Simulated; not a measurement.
An unnamed-code run: GaCuSe2 with a change (Se → Br); PBEsol in the unnamed code (plane waves to 420 eV, PAW, without spin-orbit coupling).

Input:

Unnamed-code input:
```yaml
crystal:
  lattice:
    - [-3.6064148077, 3.6064148077, 3.7143531401]
    - [3.6064148077, -3.6064148077, 3.7143531401]
    - [3.6064148077, 3.6064148077, -3.7143531401]
  atoms:
    - { symbol: Cu, position: [0, 0, 0] }
    - { symbol: Cu, position: [0.75, 0.25, 0.5] }
    - { symbol: Ga, position: [0.5, 0.5, 0] }
    - { symbol: Ga, position: [0.25, 0.75, 0.5] }
    - { symbol: Br, position: [0.375, 0.3091363788, 0.4341363788] }
    - { symbol: Br, position: [0.875, 0.9408636212, 0.5658636212] }
    - { symbol: Br, position: [0.0591363788, 0.625, 0.9341363788] }
    - { symbol: Br, position: [0.6908636212, 0.125, 0.0658636212] }
basis: { ecutwfc: 420, ecutrho_ratio: 4, xc_grid: 2, fft_grid_basis: typed }
kpoints: { mp_grid: { grid: [7, 7, 7] } }
hamiltonian:
  xc: pbesol
  dispersion: none
  pseudopotentials: { kind: paw }
scf: { occupations: { method: fermi_dirac, width: 0.05 }, convergence: { dr2_threshold: 0.0000000008 } }
output: { forces: true, stress: true }
checkpoint: { write: state.ck, write_every: 1000 }
```

Output:

```
WARN dft: RAYON_NUM_THREADS=1 ignored (pool sized by the plan → 1); use --threads N
Pseudopotentials: kind: paw
Pseudopotential: Cu, paw, valence charge 19
Pseudopotential: Ga, paw, valence charge 13
Pseudopotential: Br, paw, valence charge 7
Functional definition: PBEsol
Crystal: 8 atoms, lattice volume = 193.239 Å³
Basis set: ecut = 420 eV, 3781 PW (Γ), exchange–correlation on 90×90×90 points (8 copies of the dense FFT grid, shifted against one another)
Bands: 54, of which v1, the nominal top of the filled ones, is band 46 counted from 1 (45 counted from 0)
Symmetry: 8 space group operations
Space group: I-42d (ITA 122), of the structure as read, at distance tolerance 5.8e-5 Å
k-points: 40 of 343 (time reversal used)
PAW frozen core: Cu, regenerated for the run's functional, and the local potential with it
PAW frozen core: Ga, regenerated for the run's functional, and the local potential with it
PAW frozen core: Br, regenerated for the run's functional, and the local potential with it
Initial density: superposition of atomic densities (neutral atoms: chi_scale 0, normalization atom), corrected by the library's trained network
Initial wavefunctions: pseudopotential atomic-orbital guess
Eigensolver: davidson
Functional: x = pbesol(κ = 0.804, μ = 0.12345679012345678), c = pbesol(β = 0.046)
SCF iter   1: F=—  HF=-31612.185381 eV  |F-HF|=—  |Δ(HF+E_count)|=         —  Δρ=3.73e-3  dr2=2.74e-2  ethr=1.77e-3  ⟨swp⟩=7.2  Hψ=8689  notcnv=0
all-band conjugate gradients solve this SCF's bands
preconditioner: auto → Resta (q_TF=auto, 2.411 Å⁻¹)
SCF iter   2: F=—  HF=-31612.181390 eV  |F-HF|=—  |Δ(HF+E_count)|=   3.99e-3  Δρ=2.82e-3  dr2=2.13e-2  ethr=2.97e-5  ⟨swp⟩=2.0  Hψ=4482  notcnv=0  defer=80
SCF iter   3: F=—  HF=-31612.178400 eV  |F-HF|=—  |Δ(HF+E_count)|=   2.99e-3  Δρ=2.25e-3  dr2=7.67e-3  ethr=2.31e-5  ⟨swp⟩=2.4  Hψ=3314  notcnv=0  defer=80
SCF iter   4: F=—  HF=-31612.176604 eV  |F-HF|=—  |Δ(HF+E_count)|=   1.80e-3  Δρ=6.79e-4  dr2=1.30e-3  ethr=8.34e-6  ⟨swp⟩=3.0  Hψ=3908  notcnv=0  defer=80
SCF iter   5: F=—  HF=-31612.176234 eV  |F-HF|=—  |Δ(HF+E_count)|=   3.70e-4  Δρ=3.05e-4  dr2=2.14e-4  ethr=1.41e-6  ⟨swp⟩=2.0  Hψ=3328  notcnv=0  defer=80
SCF iter   6: F=—  HF=-31612.176233 eV  |F-HF|=—  |Δ(HF+E_count)|=   9.31e-7  Δρ=6.58e-5  dr2=1.61e-5  ethr=2.33e-7  ⟨swp⟩=2.0  Hψ=2976  notcnv=0  defer=80
SCF iter   7: F=—  HF=-31612.176236 eV  |F-HF|=—  |Δ(HF+E_count)|=   3.39e-6  Δρ=4.86e-5  dr2=2.45e-6  ethr=1.75e-8  ⟨swp⟩=2.0  Hψ=3574  notcnv=0  defer=80
SCF iter   8: F=—  HF=-31612.176316 eV  |F-HF|=—  |Δ(HF+E_count)|=   8.00e-5  Δρ=4.79e-6  dr2=5.03e-8  ethr=2.66e-9  ⟨swp⟩=2.0  Hψ=3041  notcnv=0  defer=82
SCF iter   9: F=—  HF=-31612.176316 eV  |F-HF|=—  |Δ(HF+E_count)|=   2.45e-8  Δρ=3.63e-6  dr2=2.40e-8  ethr=5.47e-11  ⟨swp⟩=2.1  Hψ=3891  notcnv=0  defer=82
SCF iter  10: F=—  HF=-31612.176316 eV  |F-HF|=—  |Δ(HF+E_count)|=   3.03e-9  Δρ=7.92e-7  dr2=9.62e-10  ethr=2.61e-11  ⟨swp⟩=2.0  Hψ=3028  notcnv=0  defer=82
SCF iter  11: F=-31612.176316 eV  HF=-31612.176316 eV  |F-HF|=2.91e-11  |Δ(HF+E_count)|=  1.96e-10  Δρ=1.69e-7  dr2=6.29e-11  ethr=1.00e-12  ⟨swp⟩=4.0  Hψ=7410  notcnv=0
SCF 1 converged in 11 iterations: F = -31612.176316 eV  dr2 = 6.29e-11
SCF converged after 11 iterations
Free energy (F): -31612.176316 eV
Harris-Foulkes:  -31612.176316 eV  (|F-HF|=2.91e-11)
Internal energy: -31612.176316 eV  (E = F + TS)
E sigma→0 (E₀):  -31612.176316 eV
Entropy (-TS):   -0.000000 eV (-0.000 meV/atom)
Fermi energy:    6.998134 eV
--- Per-component energies (eV) ---
  E_band       = -1243.046300
  E_kinetic    = 1359.805140
  E_local      = -17126.706149  (includes V_loc(G=0)·N_el)
  E_nonlocal   = 1936.384855
  E_hartree    = 7565.443864
  E_xc         = -1356.345207
  E_vxc        = -755.003938  (∫ρ·V_xc dr)
  E_paw        = -15973.345161  (= ΣΔE_a)
  E_vpaw       = -1788.413468  (= ΣTr[D̂ρ^β])
  E_aug_tail   = 0.000358  (compensation charges beyond the density's cutoff)
  E_ewald      = -8019.921458
  E_core_change = 2.507441  (= ΣΔE_core)
  E_smearing   = -0.000000  (= −TS)
  E_closure    = 0.000000  (closes the sum)
  Σ components = -31612.176316   (vs F -31612.176316, Δ=0.00e0)
  [band-id]    e_kinetic+e_local+e_nonlocal+2·e_hartree+e_vxc+e_vpaw+e_augmentation_tail = -1243.045474   (vs E_band -1243.046300, Δ=8.26e-4)
--- Forces (eV/Å), atoms counted from 1 ---
  atom   1  Cu    -0.00000000    -0.00000000     0.00000000
  atom   2  Cu    -0.00000000     0.00000000     0.00000000
  atom   3  Ga    -0.00000000    -0.00000000    -0.00000000
  atom   4  Ga    -0.00000000     0.00000000     0.00000000
  atom   5  Br    -0.00034232     0.00000000     0.00000000
  atom   6  Br     0.00034232     0.00000000     0.00000000
  atom   7  Br    -0.00000000    -0.00034232    -0.00000000
  atom   8  Br     0.00000000     0.00034232     0.00000000
  max |Σ_I F_I| component: 5.12e-17 eV/Å
--- Stress (GPa, compression-positive) ---
        0.008283      -0.000000       0.000000
        0.000000       0.008283      -0.000000
       -0.000000      -0.000000      -0.004351
  P = ⅓ Tr σ = 0.0041 GPa (0.041 kbar)
  The stress holds the Pulay correction. Without it, at fixed plane waves, as pw.x and ABINIT print it: P = -0.0322 GPa
  The stress includes an estimate of the error left by incomplete SCF convergence (largest component -0.0001 GPa).
--- Band table ---
  band table: none
```

No symmetry-breaking start was tried, so stability is untested. No Hubbard U is applied. The final runs are not spin-polarised. The cell is GaCuSe2, after this change: Se → Br; the result is a hypothetical phase, not in the database extracts checked. GaCuBr2 changed shape or symmetry markedly on relaxing and may have left the parent's structure type.
